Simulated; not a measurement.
A 31-atom cell of Cu vacancy + Al on the Cu site in fcc Cu, charge 0, off equilibrium (a step of a relaxation). Level of theory: PBE, PAW (plane waves to 420 eV). 6×6×6 shifted k-points, no spin polarisation. The relaxation began from host sites. No random moves were made, so the site's symmetry is held.

```
31
Lattice="7.260 0.000 0.000 0.000 7.260 0.000 0.000 0.000 7.260" Properties=species:S:1:pos:R:3 pbc="T T T"
Al     0.000     1.801     1.801
Cu     1.813    -0.003     1.808
Cu     1.813     1.808    -0.003
Cu     0.000    -0.003     3.631
Cu     0.000     1.807     5.453
Cu     1.809    -0.001     5.452
Cu     1.816     1.813     3.634
Cu     0.000     3.631    -0.003
Cu     0.000     5.453     1.807
Cu     1.816     3.634     1.813
Cu     1.809     5.452    -0.001
Cu     0.000     3.632     3.632
Cu     0.000     5.453     5.453
Cu     1.814     3.632     5.447
Cu     1.814     5.447     3.632
Cu     3.630    -0.002    -0.002
Cu     3.630     1.813     1.813
Cu     5.447    -0.003     1.808
Cu     5.447     1.808    -0.003
Cu     3.630    -0.002     3.632
Cu     3.630     1.813     5.447
Cu     5.451    -0.001     5.452
Cu     5.444     1.813     3.634
Cu     3.630     3.632    -0.002
Cu     3.630     5.447     1.813
Cu     5.444     3.634     1.813
Cu     5.451     5.452    -0.001
Cu     3.630     3.632     3.632
Cu     3.630     5.448     5.448
Cu     5.446     3.632     5.447
Cu     5.446     5.447     3.632
```

Problem. Which atoms (counted from 1) feel the largest forces, and how much energy is released by the end of this relaxation?

Solution. 
| atom | Fx | Fy | Fz | size (eV/Å) |
|---|---|---|---|---|
| Al1 | 0.00 | -0.15 | -0.15 | 0.22 |
| Cu5 | 0.00 | -0.09 | 0.09 | 0.13 |
| Cu9 | 0.00 | 0.09 | -0.09 | 0.13 |
| Cu13 | 0.00 | 0.09 | 0.09 | 0.13 |
| Cu6 | -0.08 | -0.01 | 0.08 | 0.11 |
| Cu22 | 0.08 | -0.01 | 0.08 | 0.11 |
| Cu27 | 0.08 | 0.08 | -0.01 | 0.11 |
| Cu11 | -0.08 | 0.08 | -0.01 | 0.11 |
| Cu18 | 0.04 | -0.04 | -0.08 | 0.10 |
| Cu19 | 0.04 | -0.08 | -0.04 | 0.10 |
| Cu3 | -0.04 | -0.08 | -0.04 | 0.10 |
| Cu2 | -0.04 | -0.04 | -0.08 | 0.10 |
Relaxation lowers the energy by 0.017 eV.
